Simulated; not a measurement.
Consider PbS in the rock salt structure (space group Fm-3m, No. 225; a = 5.9027 Å). Axes: x, y, z lie along the cube axes.

Computed with PBEsol (PAW; 420 eV plane waves; no spin-orbit coupling).

Base values:

| Property | Value |
|---|---|
| Valley order | L along ⟨111⟩ 0.19 eV; a point along ⟨110⟩, about 0.7 Å⁻¹ from Γ 1.14 eV |
| Shortest interatomic distance | 2.951 Å |

It is then changed as follows: tensor shear ε_xy = +0.57 % (engineering shear γ = 0.0114), atoms relaxed at fixed cell.

Problem. Predict the new stress, energy relative to the base, valley order and shortest interatomic distance.

Solution. The stress (xx, yy, zz, yz, xz, xy; compression positive) is (0.00, 0.00, 0.00, 0.00, 0.00, -0.22) GPa; the energy stays essentially unchanged; the valley order (the lowest conduction-band minima on the path, energy above the VBM, named in the base's zone) goes from L along ⟨111⟩ 0.19 eV; a point along ⟨110⟩, about 0.7 Å⁻¹ from Γ 1.14 eV to L along [1-11] 0.14 eV; L along [111] 0.20 eV; a point along [1-10], about 0.6 Å⁻¹ from Γ 1.13 eV; a point along [110], about 0.6 Å⁻¹ from Γ 1.23 eV; the shortest interatomic distance stays 2.951 Å.

With Pb present, leaving out spin-orbit coupling can change the band edges. The levels and masses belong to the bands next to the band gap. The cells carry an imposed strain or load. No phonon test of stability was made.
